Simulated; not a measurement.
## Formation energies halides

Each is the energy of the compound less that of its elements in their usual solids (graphite, black P, α-B, solid Br, I and Hg) or diatomic gases, per atom. Values in eV/atom.

Plane-wave PAW calculations with the program, its PAW set soft_1, cutoff 420 eV. The structures are at rest with PBE; other levels are single points on them. HSE06 runs on coarser k-point meshes, mended by the PBE difference between the two meshes. Some cells are metallic or hold partly filled levels, where a hybrid on a coarse mesh is less sure. Neutral cells; Fermi-Dirac smearing of at most 0.10 eV in the solids, energies taken to zero width. The lattices are those relaxed with PBE, so at other levels the solids can be strained, which adds to the spread. A dispersion term (D3(BJ), or D4 for r2SCAN) was computed beside these levels and is taken off wherever the name lacks it. Space groups of crystals are read within 0.01 Å. Static lattices, no vibrational contributions. Cells are local rest points, mostly with their start's symmetry. The runs are scalar-relativistic, without spin-orbit coupling. † marks rows with a model cell or a structure that isn't matched here to a measured phase.

```
system                            PBE  HSE06  PBEsol   RPBE    LDA
------------------------------  -----  -----  ------  -----  -----
MgF2 (rutile)                   -3.52  -3.69   -3.53  -3.40  -3.76
Ba2Ti2(NF)3 (P-4m2); no spin †  -2.17  -2.30   -2.28  -2.01  -2.50
SiNF (P1) †                     -1.70  -1.81   -1.77  -1.59  -1.95
LiF (rock salt)                 -2.94  -3.07   -2.95  -2.83  -3.16
```

What the rows show:
- HSE06 less PBE: mean -0.13, median -0.12, from -0.17 to -0.11 eV/atom.
- PBEsol less PBE: mean -0.05, median -0.04, from -0.10 to -0.01 eV/atom.
- RPBE less PBE: mean 0.13, median 0.11, from 0.11 to 0.16 eV/atom.
- LDA less PBE: mean -0.26, median -0.25, from -0.33 to -0.21 eV/atom.

The four rows are a draw from the systems computed at all these levels, not a survey.
